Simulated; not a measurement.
Levels about the gap of amorphous Si30N40Ru (71 atoms in a cell of 801 Å³, 3.12 g/cm³; zone centre alone, so wide bands show as single levels with stretches between that a denser mesh fills), at the geometry that PBE relaxed, where it gives 4.4 GPa on a denser mesh. The participation number counts the atoms over which a state spreads; weights are charges in smoothed Voronoi cells. The levels come from a single point, so bond lengths are those of that geometry. Method of the levels: PBE, scalar-relativistic without spin-orbit coupling. Sampling: the zone centre alone; Fermi-Dirac width 0.01 eV; collinear spin, started from moments on atoms; no Hubbard U, moments started parallel, and no other order was tried (at the end a net moment of 2.0 μB). In the spin-polarised cell the level spacing at the Fermi energy can part levels of unlike spin. At PBE the levels at both edges of the gap are localised (band-tail or defect states), and the nearest spread-out levels lie 3.1 eV apart at the zone centre. The spacing of 0.30 eV between the highest filled and the lowest empty level is a value of this cell at the zone centre.

The cell was made by melting and quenching with the CHGNet potential and then relaxed with DFT. N atoms were pushed apart under 1.9 Å during the dynamics, to hinder bonds among them. The hot cell started wider than the set density and was brought back towards it in steps. It is the lowest in DFT energy of 2 quenches. It is a model cell: composition and starting density were chosen by hand, and all elements were melted together. No dispersion term was used. Its density started from a set value of 3.12 and ended at 3.12 g/cm³. The simulated quench (nominally 300 K/ps over its main leg) is rapid and tends to freeze in more defects than a deposited or slowly cooled glass has. One small periodic cell is one sample of the glass; other quenches scatter about these values. The volume was held where the preparation left it, at a PBE pressure of 4.4 GPa. Stress components on the final sampling reach 8.3 GPa. On a 2×2×2 Γ-centred mesh force components of up to 0.23 eV/Å stay, since the relaxation ran on the zone centre alone.

```json
[
 {"E - E(highest filled), eV": "-1.20", "filling": "filled", "spin": "dn", "participation number": "5.2", "largest on": "N, 3 neighbours", "weight N": "0.81", "weight Ru": "0.09", "weight Si": "0.10"},
 {"E - E(highest filled), eV": "-0.85", "filling": "filled", "spin": "up", "participation number": "7.5", "largest on": "Si, 3 neighbours", "weight N": "0.48", "weight Ru": "0.06", "weight Si": "0.46"},
 {"E - E(highest filled), eV": "-0.69", "filling": "filled", "spin": "up", "participation number": "2.5", "largest on": "Ru, 5 neighbours", "weight N": "0.29", "weight Ru": "0.63", "weight Si": "0.09"},
 {"E - E(highest filled), eV": "-0.47", "filling": "filled", "spin": "dn", "participation number": "2.4", "largest on": "Ru, 5 neighbours", "weight N": "0.28", "weight Ru": "0.64", "weight Si": "0.08"},
 {"E - E(highest filled), eV": "-0.44", "filling": "filled", "spin": "up", "participation number": "3.1", "largest on": "Ru, 5 neighbours", "weight N": "0.33", "weight Ru": "0.56", "weight Si": "0.11"},
 {"E - E(highest filled), eV": "-0.27", "filling": "filled", "spin": "dn", "participation number": "2.8", "largest on": "Ru, 5 neighbours", "weight N": "0.30", "weight Ru": "0.59", "weight Si": "0.11"},
 {"E - E(highest filled), eV": "0.00", "filling": "filled", "spin": "up", "participation number": "4.8", "largest on": "Ru, 5 neighbours", "weight N": "0.50", "weight Ru": "0.40", "weight Si": "0.10"},
 {"E - E(highest filled), eV": "0.30", "filling": "empty", "spin": "dn", "participation number": "6.4", "largest on": "Si, 3 neighbours", "weight N": "0.42", "weight Ru": "0.04", "weight Si": "0.54"},
 {"E - E(highest filled), eV": "0.66", "filling": "empty", "spin": "dn", "participation number": "4.1", "largest on": "Ru, 5 neighbours", "weight N": "0.42", "weight Ru": "0.46", "weight Si": "0.12"},
 {"E - E(highest filled), eV": "1.11", "filling": "empty", "spin": "up", "participation number": "3.9", "largest on": "Ru, 5 neighbours", "weight N": "0.40", "weight Ru": "0.48", "weight Si": "0.12"},
 {"E - E(highest filled), eV": "1.30", "filling": "empty", "spin": "dn", "participation number": "4.1", "largest on": "Ru, 5 neighbours", "weight N": "0.39", "weight Ru": "0.47", "weight Si": "0.14"},
 {"E - E(highest filled), eV": "1.54", "filling": "empty", "spin": "up", "participation number": "33.5", "largest on": "Si, 4 neighbours", "weight N": "0.47", "weight Ru": "0.03", "weight Si": "0.50"},
 {"E - E(highest filled), eV": "1.61", "filling": "empty", "spin": "dn", "participation number": "34.0", "largest on": "Si, 4 neighbours", "weight N": "0.47", "weight Ru": "0.06", "weight Si": "0.47"},
 {"E - E(highest filled), eV": "1.81", "filling": "empty", "spin": "up", "participation number": "18.2", "largest on": "Si, 4 neighbours", "weight N": "0.45", "weight Ru": "0.01", "weight Si": "0.54"}
]
```

Most localised among these is the filled level at -0.47 eV, on a Ru atom, which has 5 neighbours (N 1.95 Å, N 2.03 Å, N 2.04 Å, N 2.11 Å, N 2.30 Å).
